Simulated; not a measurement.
The crystal on both sides is an orthorhombic (Cmmm) form of AlNi, not the cubic B2 phase known for this compound. The boundary is one mirror-built cell with one N atom in it; no search for the lowest one was made.

An input for the program:

Input:
```yaml
crystal:
  lattice:
    - [2.75199736, 0.0, 0.0]
    - [0.0, 3.09943, 0.0]
    - [0.0, 0.0, 40.7081850296]
  atoms:
    - { symbol: Al, position: [0.0372762066, 0.0, 0.0239258927] }
    - { symbol: Ni, position: [0.5372736065, 0.5, 0.0588537189] }
    - { symbol: Al, position: [0.0372555266, 0.0, 0.0937982232] }
    - { symbol: Ni, position: [0.5372703127, 0.5, 0.1287374181] }
    - { symbol: Al, position: [0.0300665334, 0.0, 0.1636267863] }
    - { symbol: Ni, position: [0.5302843681, 0.5, 0.1985688135] }
    - { symbol: Al, position: [0.0375152627, 0.0, 0.2335226612] }
    - { symbol: Ni, position: [0.5377330974, 0.5, 0.2684646884] }
    - { symbol: Al, position: [0.044963992, 0.0, 0.3034185361] }
    - { symbol: Ni, position: [0.5451818267, 0.5, 0.3383605632] }
    - { symbol: Al, position: [0.0392203579, 0.0, 0.373263513] }
    - { symbol: Ni, position: [0.5405172744, 0.5, 0.4082925382] }
    - { symbol: Al, position: [0.0415149632, 0.0, 0.4429411686] }
    - { symbol: Ni, position: [0.5424288908, 0.5, 0.4751690111] }
    - { symbol: Al, position: [0.0429132016, 0.0, 0.5239079998] }
    - { symbol: Ni, position: [0.5342926118, 0.5, 0.5726676755] }
    - { symbol: Al, position: [0.0334824192, 0.0, 0.6049458249] }
    - { symbol: Ni, position: [0.5337208143, 0.5, 0.6395405189] }
    - { symbol: Al, position: [0.0359440077, 0.0, 0.6746052987] }
    - { symbol: Ni, position: [0.5457662925, 0.5, 0.7094914506] }
    - { symbol: Al, position: [0.0457189751, 0.0, 0.7444335889] }
    - { symbol: Ni, position: [0.5383175632, 0.5, 0.7793869988] }
    - { symbol: Al, position: [0.0382702458, 0.0, 0.8143291371] }
    - { symbol: Ni, position: [0.5308688339, 0.5, 0.8492825469] }
    - { symbol: Al, position: [0.0308215165, 0.0, 0.8842246851] }
    - { symbol: Ni, position: [0.5376031712, 0.5, 0.9191121701] }
    - { symbol: Al, position: [0.037404263, 0.0, 0.9540541984] }
    - { symbol: Ni, position: [0.5373344142, 0.5, 0.988995548] }
    - { symbol: N, position: [0.5440149236, 0.5, 0.523923865] }
kpoints:
  mp_grid: { grid: [18, 16, 1] }
hamiltonian:
  xc: pbe
  pseudopotentials: { kind: paw }
scf:
  occupations: { method: fermi_dirac, width: 0.05 }
output:
  forces: true
  stress: true
  transmission:
    leads:
      - [6, 8]
      - [22, 24]
    e_range: [-0.2, 0.201]
    de: 0.05
    kmesh: [34, 30]
```

All values below come from PBE (plane waves, PAW).

Question: Predict the printed digest.

Answer: 
```
--- Transmission ---
  basis      : 75 plane waves across, 33 finite elements along
  points     : 288, standing for a mesh of 34 x 30
  energies   : 9 from -0.200000 to 0.200000 eV about the Fermi level, 0.050000 eV apart; the leads are filled to 0.000000 eV, and channels, transmission and decay are at 0.000000 eV
  crystal 0  : Al1Ni1, at the sites [6, 8], period 2.8453 Å, over 8.54 Å; its Hamiltonian steps by up to 12.1 meV
    offset         : up to 0.0000 Å between an atom of the period and one for which it stands
    channels       : 1.046078e0 a spin
    conductance    : none, the energies end too early or step too widely for 300 K: set another output.transmission.e_range or a lower de, or, where they end at an eighth of basis.ecutwfc, a higher one
    slowest decay  : 0.0106 /Å at (0.0294, 0.3000)
  crystal 1  : Ni1Al1, at the sites [22, 24], period 2.8453 Å, over 8.54 Å; its Hamiltonian steps by up to 14.6 meV
    offset         : up to 0.0000 Å between an atom of the period and one for which it stands
    channels       : 1.046078e0 a spin
    conductance    : none, the energies end too early or step too widely for 300 K: set another output.transmission.e_range or a lower de, or, where they end at an eighth of basis.ecutwfc, a higher one
    slowest decay  : 0.0106 /Å at (0.0294, 0.3000)
  junction   : crystal 0 to crystal 1, 12.33 to 30.32 Å
    transmission   : 4.913357e-1 a spin
    conductance    : none, the energies end too early or step too widely for 300 K: set another output.transmission.e_range or a lower de, or, where they end at an eighth of basis.ecutwfc, a higher one
```
